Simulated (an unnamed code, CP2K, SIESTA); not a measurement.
# VCu₃S₄ (P1, 8 atoms in the cell) computed with different codes at matched settings

Self-consistent single point, at a second geometry (atoms moved at random). First geometry:

```
CELL_PARAMETERS angstrom
      5.36988     0.00000     0.00000
      0.00000     5.36988     0.00000
      0.00000     0.00000     5.36988
ATOMIC_POSITIONS crystal
  V  0.00000 0.00000 0.00000
  Cu 0.00000 0.50000 0.00000
  Cu 0.50000 0.00000 0.00000
  Cu 0.00000 0.00000 0.50000
  S  0.76292 0.23708 0.76292
  S  0.23708 0.23708 0.23708
  S  0.23708 0.76292 0.76292
  S  0.76292 0.76292 0.23708
```

Second geometry:
```
CELL_PARAMETERS angstrom
      5.36988     0.00000     0.00000
      0.00000     5.36988     0.00000
      0.00000     0.00000     5.36988
ATOMIC_POSITIONS crystal
  V  0.00822 0.98260 0.00041
  Cu 0.99869 0.50132 0.00043
  Cu 0.49302 0.99924 0.99273
  Cu 0.99699 0.99195 0.49474
  S  0.76809 0.23844 0.77697
  S  0.23986 0.24558 0.22783
  S  0.23408 0.77482 0.76802
  S  0.76106 0.76605 0.23888
```

Shared settings, as the unnamed code writes them: kpoints.mp_grid.grid = 5 5 5; scf.occupations.method = fermi_dirac; scf.occupations.width = 0.0037 Ry. Potentials and cutoffs stand in the table.

| code | model | ΔF from the first geometry (meV/atom) | pressure (GPa) | largest force (eV/Å) | gap on the mesh (eV) | cutoff |
|---|---|---|---|---|---|---|
| SIESTA | GGA PBEsol, numerical atomic orbitals DZP, PseudoDojo PBEsol standard norm-conserving potentials (rewritten from UPF to PSML) | 43.1 | 0.12 | 3.356 | 1.106 | grid 300 Ry |
| CP2K | PBEsol, GPW, DZVP-MOLOPT-SR-GTH basis, GTH-PBE potentials (GTH_POTENTIALS) | 41.7 | 1.74 | – | 1.108 | grid 600 Ry |
| unnamed code | PBEsol, PAW files made with PBE | 38.2 | 0.54 | 3.230 | 1.091 | default |

Size of the force on each atom (eV/Å): Sizes of forces hide their directions.

```
code       V1    Cu2    Cu3    Cu4     S5     S6     S7     S8
------  -----  -----  -----  -----  -----  -----  -----  -----
SIESTA  3.356  0.210  0.838  0.698  0.852  0.826  2.678  0.699
unnamed  3.230  0.230  0.752  0.600  0.764  0.817  2.362  0.515
```

A dash marks a value that a program does not give, or that is left out as unsure.

Gaps are read on the mesh.

The spread over the programs that give each value: ΔF from the first geometry within 4.9 meV/atom; pressure within 1.62 GPa; largest force within 0.126 eV/Å; gap on the mesh within 0.017 eV.

SIESTA and CP2K use small atom-centred bases, whose incompleteness enters pressures, forces and empty levels differently from a plane-wave cutoff. The unnamed code's pressure is given at a fixed set of plane waves, as the other plane-wave codes print theirs; with its correction for the finite basis it is 0.62 GPa.

The starting cell comes from a database of computed structures (which also holds hypothetical and non-ambient phases and stackings), without a prior relaxation at this level. For this run, on top of that: atoms moved at random.

Keys are those of the unnamed code.
